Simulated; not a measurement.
## Sn: element substitutions

The reference is Sn (space group I4_1/amd, No. 141).

```
CELL_PARAMETERS angstrom
     -2.97350     2.97350     1.60615
      2.97350    -2.97350     1.60615
      2.97350     2.97350    -1.60615
ATOMIC_POSITIONS crystal
  Sn 0.75000 0.25000 0.50000
  Sn 0.00000 0.00000 0.00000
```

Each row replaces one element on all its sites; cell and atoms are relaxed.

Calculations: Kohn–Sham DFT with the PBE functional, run with PAW and 420 eV plane waves, spin-orbit coupling left out.

Candidates:
(a) Sn → Fe
(b) Sn → Ir
(c) Sn → Cu

Before the change:

- Volume per atom: 28.40 Å³

Question: Order them by volume per atom, lowest first.

Answer: (a) Sn → Fe (12.84 Å³), (c) Sn → Cu (13.19 Å³), (b) Sn → Ir (16.22 Å³)

The magnetic state is the one reached from the starting moments; the real material's order can differ, and small cells can't hold many antiferromagnetic ones. Whether these cells are dynamically stable was not tested. As relaxed here, Fe, Ir and Cu are hypothetical phases, not in the database extracts checked. Spin-polarised in the final run: Fe; the other runs are not.
